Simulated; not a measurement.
# HfS₂ (model structure, started from the anatase type, I4₁/amd, No. 141, 6 atoms in the primitive cell; a and c are those of the conventional cell): properties by level of theory

| level (code) | lattice parameter a (Å) | lattice parameter c (Å) | enthalpy of formation (eV/atom) |
|---|---|---|---|
| PBE | 5.044 | 11.342 | -1.460 |
| PBEsol | 5.002 | 10.851 | -1.474 |
| PBE-D3(BJ) | 5.022 | 10.732 | -1.491 |

The program's density-functional and Hartree–Fock values are scalar-relativistic unless marked +SOC, with PAW data made under PBE.

Computed values are for the static lattice.

A model structure was made by putting elements into a prototype or built by hand; it is no filed structure, need not be a known phase, and can be a saddle point held by its symmetry.

The program is a code for electronic structure.
